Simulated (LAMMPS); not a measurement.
Simulation of a free film of C (diamond structure), 12 Å thick, normal along [111] of the conventional cell, 1440 atoms, heated at 6.0e+12 K/s.

Computed with classical MD, pair style tersoff, file SiC_1994.tersoff, run in LAMMPS.

Problem. Give potential energy (eV/atom) against T (K) as the simulation yields it.

Solution. 
```
T (K)  potential energy (eV/atom)
-----  --------------------------
1200                      -6.9381
1320                      -6.9213
1440                      -6.9037
1560                      -6.8884
1680                      -6.8713
1800                      -6.8530
1920                      -6.8361
2040                      -6.8164
2160                      -6.8023
2280                      -6.7847
2400                      -6.7661
2520                      -6.7509
2640                      -6.7331
2760                      -6.7160
2880                      -6.6990
3000                      -6.6829
3120                      -6.6628
3240                      -6.6470
3360                      -6.6312
3480                      -6.6152
3600                      -6.5995
3720                      -6.5836
3840                      -6.5653
3960                      -6.5467
4080                      -6.5316
4200                      -6.5151
4320                      -6.5000
4440                      -6.4827
4560                      -6.4630
4680                      -6.4521
4800                      -6.4320
4920                      -6.4104
5040                      -6.3959
5160                      -6.3771
5280                      -6.3598
5400                      -6.3395
5520                      -6.3171
5640                      -6.2911
5760                      -6.2687
```

Caution: no melting seen. Caution: in nature this polymorph isn't the stable one over the whole range of temperature at this pressure, and short runs keep a crystal in its starting form.
